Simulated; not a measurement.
The slab is MgO(100), 3x3 primitive surface cells, 3 layers, lowest layer fixed; cell 8.9 x 8.9 Å; about 4 Å thick over the host's atoms, 18 atoms held. Level of theory: PBE-D3(BJ) (plane waves to 420 eV, PAW). Sampling: 1x1x1 k points. The slab states were run without spin polarisation. Slab thickness, cell and mesh are as stated and are not converged limits. All energies are electronic energies at 0 K, without vibrations. Each state was relaxed from one prepared geometry.

One Si2H6 a cell is brought to MgO(100). Relaxed result near the molecule:

```
atom    x (Å)   y (Å)  z (Å)
------  -----  ------  -----
Mg(0)   0.003  -0.011  5.240
O(1)    1.495   1.480  5.293
O(7)    1.488   4.457  5.277
O(13)   1.487  -1.502  5.269
Mg(18)  2.983  -0.013  5.239
Mg(24)  2.982   2.972  5.239
O(25)   4.471   4.459  5.276
O(31)   4.469  -1.497  5.283
Si(b0)  3.066   2.572  8.655
Si(b1)  1.968   0.516  8.431
H(b2)   4.532   2.348  8.825
H(b3)   2.847   3.485  7.491
H(b4)   2.545   3.289  9.860
H(b5)   0.545   0.640  7.989
H(b6)   2.721  -0.400  7.516
H(b7)   1.978  -0.154  9.774
```

**Question.** What is the adsorption energy against the free Si2H6 and the slab before, and how much of it is dispersion?

**Answer.** -0.57 eV (negative: bound); the D3 term gives -0.55 eV of it. Its closest contacts to the rest of the cell: H(b3)...Mg(24) 2.31 Å, H(b6)...Mg(18) 2.32 Å, H(b3)...O(7) 2.77 Å.
